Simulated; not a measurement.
# Phonons of zinc blende SiC at temperature

Method: the stochastic self-consistent harmonic approximation in a 3×3×3 supercell, PBEsol. Another polymorph of this substance is known too; which is more stable was not tested here. The cell is fixed at its relaxed static size. Melting and transitions to other phases are not modelled. An odd repeat of the supercell leaves out some zone-boundary points, where instabilities often lie. Frequencies in cm⁻¹ at q = (0.00, 0.00, 0.33) (fractions of the primitive reciprocal vectors), each column in ascending order, rows equal in every column written once; i marks an imaginary mode. The auxiliary (Gaussian) frequencies are positive by construction; the free-energy Hessian decides stability.

```csv
harmonic,Gaussian 300 K,Hessian 300 K,Gaussian 600 K,Hessian 600 K
228,225,225,224,223
502,502,500,502,499
767,770,762,769,755
875,875,869,875,865
```

The pressure at 300 K in this cell is 1.83 ± 0.06 GPa. The pressure at 600 K in this cell is 2.50 ± 0.01 GPa and the pressure near 300 K by path-integral sampling of the fitted surface comes out as 1.83 GPa. The pressure near 600 K by path-integral sampling of the fitted surface is 2.50 GPa and the static pressure comes out as 0.00 GPa.

Over all wave vectors of the supercell the softest harmonic mode is 228 cm⁻¹ at q = (0.00, 0.00, 0.33); the softest of the Hessian is 225 cm⁻¹ at q = (0.00, 0.00, 0.33) at 300 K (error under 1; the run's verdict: stable), 223 cm⁻¹ at q = (0.00, 0.00, 0.33) at 600 K (error under 1; the run's verdict: stable).
